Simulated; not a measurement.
**A constructed model of the (000-1) surface of wurtzite GaN (in the relaxation 3 N–Si bonds formed), N-terminated, 2x2 Si adatom at T4 (bottom of the slab: 3 H on 4 bottom sites)**

Calculation: PBE (plane waves to 420 eV, PAW).

Set-up: 44 atoms, 14.5 Å thick at the start with caps and adatoms; mesh 4x4x1; 0.025 eV smearing; dipole correction on; 8 atoms held, the rest relaxed; held to the start's symmetry, so lower structures may exist; spin-polarised, ending with about 1.0 μB a cell; orders that need a larger cell were not tried, no spin-orbit, no U. In PBE it lies 0.20 eV a 1x1 cell over the lowest computed structure of the same composition (2x2 Si adatom at H3).

```yaml
gap_of_the_slab_on_its_k_mesh: 0.62 eV
highest_filled_level_below_the_top_vacuum_level: 5.42 eV
energy_released_by_relaxation: 3.29 eV
magnetic_moment_of_the_cell: 1.00 μB
cost: very roughly 40 core-minutes
```
